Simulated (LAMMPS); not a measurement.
Molecular dynamics of ZrO2 (fluorite), 324 atoms, at 200 K and 0 GPa, heated as the crystal.

Level of theory: classical MD, Buckingham potential of Woodley, Battle, Gale and Catlow, Phys. Chem. Chem. Phys. 1, 2535 (1999), used with rigid ions (no shells), PPPM sums, short-range terms cut at 10 Å, modified for these runs by an r^-4 repulsive force inside the short-range force's maximum, run in LAMMPS.

```json
{
  "state_found": "crystal; no diffusion seen in 21 ps",
  "density": "6.2588 ± 0.0001 g/cm³",
  "volume_per_atom": "10.8975 ± 0.0002 Å³",
  "enthalpy_per_atom": "-37.8779 ± 0.0002 eV",
  "first peak of g(r), O-Zr": "2.19 Å, height 19.7",
  "coordination number of O by Zr": "4.00 (counted to 2.98 Å)",
  "coordination number of Zr by O": "8.00 (counted to 2.98 Å)",
  "first peak of g(r), O-O": "2.54 Å, height 12.1",
  "coordination number of O by O": "6.00 (counted to 3.06 Å)",
  "most common O-O-Zr angle": "in the 3° bin centred on 55.5° and, by symmetry equally often, around its supplement (mean of all 90°)",
  "most common Zr-O-Zr angle": "in the 3° bin centred on 109.5° (mean of all 109°)",
  "mean_frequency_of_the_velocity_spectrum": "15.9 THz",
  "cost": "about 3 core-minutes (a rough figure)"
}
```

Caution: the potential ionic pair potential woodley1999 is fitted for structure prediction of static crystals. Caution: in nature pure ZrO2 is monoclinic at 200 K and this pressure, and the fluorite form is stable only at high temperature. Short runs can keep a crystal in its starting form.

States go by the mean squared displacement: a species diffuses where it passes 1.5 Å², still rises and gives D over 1e-6 cm²/s; a crystal has left its structure where atoms lie 0.35 Å off their sites on average or a cubic box changes its shape by 3 %.

The ± values are statistical; the model's systematic error is not in them.

| frequency (THz) | spectral density (1/THz), total | spectral density (1/THz), O | spectral density (1/THz), Zr |
|---|---|---|---|
| 1.640 | 0.0000 | 0.0000 | 0.0000 |
| 2.370 | 0.0001 | 0.0000 | 0.0000 |
| 3.099 | 0.0015 | 0.0004 | 0.0010 |
| 3.828 | 0.0138 | 0.0039 | 0.0100 |
| 4.558 | 0.0004 | 0.0001 | 0.0002 |
| 5.287 | 0.0178 | 0.0040 | 0.0138 |
| 6.016 | 0.0242 | 0.0027 | 0.0215 |
| 6.745 | 0.0195 | 0.0053 | 0.0142 |
| 7.474 | 0.0556 | 0.0100 | 0.0456 |
| 8.203 | 0.0783 | 0.0178 | 0.0605 |
| 8.933 | 0.0852 | 0.0398 | 0.0453 |
| 9.662 | 0.0444 | 0.0222 | 0.0221 |
| 10.39 | 0.0315 | 0.0087 | 0.0228 |
| 11.12 | 0.0754 | 0.0207 | 0.0547 |
| 11.85 | 0.0966 | 0.0433 | 0.0533 |
| 12.58 | 0.0621 | 0.0417 | 0.0204 |
| 13.31 | 0.0648 | 0.0551 | 0.0097 |
| 14.04 | 0.0380 | 0.0336 | 0.0044 |
| 14.77 | 0.0142 | 0.0112 | 0.0030 |
| 15.49 | 0.0415 | 0.0355 | 0.0060 |
| 16.22 | 0.0736 | 0.0630 | 0.0106 |
| 16.95 | 0.0394 | 0.0355 | 0.0038 |
| 17.68 | 0.0214 | 0.0210 | 0.0003 |
| 18.41 | 0.0194 | 0.0192 | 0.0003 |
| 19.14 | 0.0241 | 0.0239 | 0.0002 |
| 19.87 | 0.0452 | 0.0449 | 0.0003 |
| 20.60 | 0.0489 | 0.0486 | 0.0003 |
| 21.33 | 0.0292 | 0.0289 | 0.0003 |
| 22.06 | 0.0311 | 0.0309 | 0.0002 |
| 22.79 | 0.0139 | 0.0138 | 0.0001 |
| 23.52 | 0.0177 | 0.0175 | 0.0002 |
| 24.24 | 0.0399 | 0.0391 | 0.0008 |
| 24.97 | 0.0252 | 0.0247 | 0.0006 |
| 25.70 | 0.0210 | 0.0202 | 0.0008 |
| 26.43 | 0.0076 | 0.0071 | 0.0004 |
| 27.16 | 0.0110 | 0.0107 | 0.0004 |
| 27.89 | 0.0355 | 0.0322 | 0.0032 |
| 28.62 | 0.0097 | 0.0094 | 0.0004 |
| 29.35 | 0.0381 | 0.0348 | 0.0033 |
| 30.08 | 0.0171 | 0.0147 | 0.0023 |
| 30.81 | 0.0106 | 0.0091 | 0.0016 |
| 31.54 | 0.0148 | 0.0124 | 0.0024 |
| 32.27 | 0.0033 | 0.0029 | 0.0004 |
| 32.99 | 0.0073 | 0.0058 | 0.0015 |
| 33.72 | 0.0006 | 0.0005 | 0.0001 |
| 34.45 | 0.0002 | 0.0002 | 0.0000 |
| 35.18 | 0.0001 | 0.0001 | 0.0000 |
| 35.91 | 0.0001 | 0.0001 | 0.0000 |
